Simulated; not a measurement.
# How the enthalpy of formation of cubic perovskite CsPbI3 (cubic high-temperature phase) moves with the method

No measured value is used here.

```json
[
 {"level (code)": "LDA", "value (eV/atom)": "-0.946"},
 {"level (code)": "PBE", "value (eV/atom)": "-1.018"},
 {"level (code)": "revPBE", "value (eV/atom)": "-1.027"},
 {"level (code)": "PBE-D3(BJ)", "value (eV/atom)": "(withheld)"},
 {"level (code)": "rVV10", "value (eV/atom)": "(withheld)"},
 {"level (code)": "r²SCAN", "value (eV/atom)": "-1.168"},
 {"level (code)": "r²SCAN-D4", "value (eV/atom)": "(withheld)"},
 {"level (code)": "r²SCAN+rVV10", "value (eV/atom)": "-1.136"},
 {"level (code)": "HSE06", "value (eV/atom)": "-1.114"}
]
```

Fill in the missing entries.


- PBE-D3(BJ), value (eV/atom): -0.987
- rVV10, value (eV/atom): -0.976
- r²SCAN-D4, value (eV/atom): -1.151

Density-functional levels without +SOC have no spin–orbit coupling, which shifts binding energies of heavy elements. LDA, PBE, revPBE, PBE-D3(BJ), rVV10, r²SCAN, r²SCAN-D4, r²SCAN+rVV10, HSE06: the relaxation could not lower the start's symmetry, so the cell can be a saddle point above a distorted one. PBE, revPBE: an element that serves as reference has a cell well above its measured volume. revPBE: the cell is over a tenth larger than the published one: the level's own overestimate first of all, though another phase or state, or a fault of the published cell, is possible. Each level is taken at its own relaxed cell. Cutoffs and k meshes differ between the levels. The program's density-functional and Hartree–Fock values are scalar-relativistic unless marked +SOC, with PAW data made under PBE.
